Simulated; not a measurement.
## A computed series for MnAlGe: response to strain

Consider MnAlGe (space group P4/nmm, No. 129; ferromagnetic).

```yaml
crystal:
  lattice:
    - [3.84953, 0.00000, 0.00000]
    - [0.00000, 3.84953, 0.00000]
    - [0.00000, 0.00000, 5.82148]
  atoms:
    - { symbol: Mn, position: [0.50000, 0.50000, 0.00000] }
    - { symbol: Mn, position: [0.00000, 0.00000, 0.00000] }
    - { symbol: Al, position: [0.00000, 0.50000, 0.70641] }
    - { symbol: Al, position: [0.50000, 0.00000, 0.29359] }
    - { symbol: Ge, position: [0.50000, 0.00000, 0.72636] }
    - { symbol: Ge, position: [0.00000, 0.50000, 0.27364] }
```

Cartesian axes are those of the cell as printed.

Strains are applied to the cell and any free atomic positions relax; under biaxial strain the out-of-plane vector relaxes too; under stress the whole cell relaxes.

Level of theory: PBEsol (PAW, no spin-orbit coupling).

```csv
case,volume per atom,largest site moment,space group
base,14.38 Å³,1.73 μB,P4/nmm (No. 129)
"biaxial strain +4.81 %, plane normal [001], relaxed out of plane",15.31 Å³,1.54 μB,P4/nmm (No. 129)
uniaxial strain ε_xx = −2.38 %,14.04 Å³,1.73 μB,Pmmn (No. 59)
"uniaxial stress, 1 GPa compression along z",14.35 Å³,1.71 μB,P4/nmm (No. 129)
```

Other magnetic orders, which the real material may have, were not ruled out. Without a gap, meshes like the base's 12×12×8 leave anisotropic stresses uncertain by several tenths of a GPa, and small strain energies with them. Stability under load was not tested beyond the relaxation.
